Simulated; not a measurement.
Terminations of the (111) surface of fcc Ag, measured from the surface 'clean 1x1'. Atoms come from or go to: Ag: fcc Ag, Au: fcc Au, Fe: bcc Fe, ferromagnetic, Ge: germanium, I: ½ I2(g), Li: bcc Li, Mg: hcp Mg, Ni: fcc Ni, ferromagnetic, Pd: fcc Pd, Pt: fcc Pt, Sc: hcp Sc, V: bcc V, Zn: hcp Zn. ΔE is the energy of forming the row's surface from that one (negative: more stable at these reservoirs); the vacuum level's shift is aligned on the shared bottom. No zero-point or thermal terms. These are constructed structures in small cells; real faces may alloy, dewet or reconstruct in larger ones, and not all known structures of the face are among them. Slabs of about 12 Å, Fermi-Dirac smearing of 0.1 eV. Bottom of the slabs: a bare face, its two planes held. Relaxed from the named starts with such symmetry as they have, on meshes of like density; energies extrapolated to zero smearing; spin only where a row says so; no spin-orbit coupling, no U. Brackets mark spin-polarised runs, whose order is one that fits the cell. A dash marks a value that is undefined for that row (no clear gap, or no work function of a gapped slab) or was not read reliably on its mesh.

These are PBE (plane waves to 420 eV, PAW) values and carry that method's errors.

| surface | atoms added per 1x1 | ΔE per 1x1 (eV) | shift of the vacuum level (eV) | work function (eV) |
|---|---|---|---|---|
| (√3x√3)R30° layer of I, one a cell, on the site that continues the host's stacking | +0.333 I | -0.47 | 0.54 | 4.94 |
| (√3x√3)R30° layer of Li, one a cell, on the site that continues the host's stacking | +0.333 Li | -0.11 | -2.24 | 2.17 |
| a layer of Au in place of the third plane | -1 Ag, +1 Au | ? | 0.00 | 4.46 |
| a pseudomorphic layer of Pd in the other hollow | +1 Pd | 0.20 | 0.76 | 5.17 |
| (√3x√3)R30° surface alloy, Ge on one Ag site of the top plane | -0.333 Ag, +0.333 Ge | ? | 0.10 | 4.51 |
| a pseudomorphic layer of Sc in the other hollow | +1 Sc | 0.47 | -0.61 | 3.80 |
| a pseudomorphic layer of Ni in the host's stacking [spin, 0.6 μB a cell] | +1 Ni | ? | 0.31 | 4.73 |
| a layer of Zn in place of the second plane | -1 Ag, +1 Zn | -0.08 | 0.02 | 4.45 |
| a pseudomorphic layer of Mg in the host's stacking | +1 Mg | -0.10 | -0.44 | 3.96 |
| a layer of Pt in place of the second plane | -1 Ag, +1 Pt | 0.04 | 0.17 | 4.59 |
| a layer of Fe in place of the third plane [spin, 2.9 μB a cell] | -1 Ag, +1 Fe | 0.95 | -0.06 | 4.38 |
| a pseudomorphic layer of V in the other hollow [spin, 2.3 μB a cell] | +1 V | ? | 0.04 | 4.46 |

Question: What belongs in the gaps?

Answer: 
- a layer of Au in place of the third plane, ΔE per 1x1 (eV): -0.09
- (√3x√3)R30° surface alloy, Ge on one Ag site of the top plane, ΔE per 1x1 (eV): 0.00
- a pseudomorphic layer of Ni in the host's stacking [spin, 0.6 μB a cell], ΔE per 1x1 (eV): 1.14
- a pseudomorphic layer of V in the other hollow [spin, 2.3 μB a cell], ΔE per 1x1 (eV): 1.59
